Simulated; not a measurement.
Starting structure for the (0001) surface of hcp Ti, one added row of Ti in 3 (bottom of the slab: a bare face, its two planes held).

```xyz
19
Lattice="2.9386 0.0000 0.0000 -4.4080 7.6348 0.0000 0.0000 0.0000 30.5000" Properties=species:S:1:pos:R:3 pbc="T T T"
Ti     1.4693     0.8483     8.0087
Ti     0.0000     3.3932     8.0087
Ti    -1.4693     5.9382     8.0087
Ti     0.0000     1.6966    10.3345
Ti    -1.4693     4.2416    10.3345
Ti    -2.9386     6.7865    10.3345
Ti     1.4693     0.8483    12.6602
Ti     0.0000     3.3932    12.6602
Ti    -1.4693     5.9382    12.6602
Ti     0.0000     1.6966    14.9860
Ti    -1.4693     4.2416    14.9860
Ti    -2.9386     6.7865    14.9860
Ti     1.4693     0.8483    17.3118
Ti     0.0000     3.3932    17.3118
Ti    -1.4693     5.9382    17.3118
Ti     0.0000     1.6966    19.6375
Ti    -1.4693     4.2416    19.6375
Ti    -2.9386     6.7865    19.6375
Ti     1.4693     0.8483    22.4913
```

These are PBE (plane waves to 420 eV, PAW) values and carry that method's errors.

Slab: 19 atoms, 14.5 Å thick at the start; k 15x5x1, smearing 0.1 eV, dipole-corrected; 6 atoms held, the rest relaxed; symmetry of the start imposed; no spin, no spin-orbit, no U. Held atoms (counted from 1): 1, 2, 3, 4, 5, 6.

Question: Which atoms move most when this structure relaxes, how far, and what energy is gained?

Answer: the energy falls by 1.31 eV; 1 Ti–Ti bonds formed. In PBE it is, or lies within 0.01 eV a 1x1 cell of, the lowest of the 2 structures of its composition computed so far; larger cells were not tried. Moves over a fifth of the largest (Å, atoms counted from 1):

| atom | Δx | Δy | Δz |
|---|---|---|---|
| Ti19 | 0.00 | 0.91 | -0.92 |

Path of the relaxation:

| step | E − E_final (eV) | largest force component (eV/Å) |
|---|---|---|
| 1 | 1.310 | 1.763 |
| 3 | 0.514 | 1.308 |
| 4 | 0.314 | 0.740 |
| 6 | 0.115 | 0.263 |
| 7 | 0.053 | 0.190 |
| 9 | 0.006 | 0.096 |
| 10 | 0.002 | 0.053 |
| 12 | 0.000 | 0.012 |
